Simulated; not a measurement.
A calculation on TaN (P-6m2, No. 187, 2 atoms in the cell; start mp-1459; a measured phase of this formula has another space group) returned lattice constant a 2.928 Å, lattice parameter c 2.881 Å, cohesive energy 8.30 eV/atom.

Which level of theory produced these numbers?
(A) r²SCAN+rVV10
(B) PBE-D3(BJ)
(C) PBE
(D) LDA

B, PBE-D3(BJ)

The others give: r²SCAN+rVV10 2.930 Å, 2.880 Å, 7.99 eV/atom; LDA 2.907 Å, 2.851 Å, 9.25 eV/atom; PBE 2.950 Å, 2.898 Å, 7.84 eV/atom.

Unless a cell is named, each level is at its own relaxed cell (LDA 10.43, PBE 10.92, PBE-D3(BJ) 10.70, r²SCAN+rVV10 10.71 Å³/atom).

Caveats: the relaxation could not lower the start's symmetry, so the cell can be a saddle point above a distorted one (r²SCAN+rVV10, LDA, PBE, PBE-D3(BJ)). The program's density-functional and Hartree–Fock values are scalar-relativistic unless marked +SOC, with PAW data made under PBE.

A start named mp-… is a Materials Project structure, which need not be a measured phase.
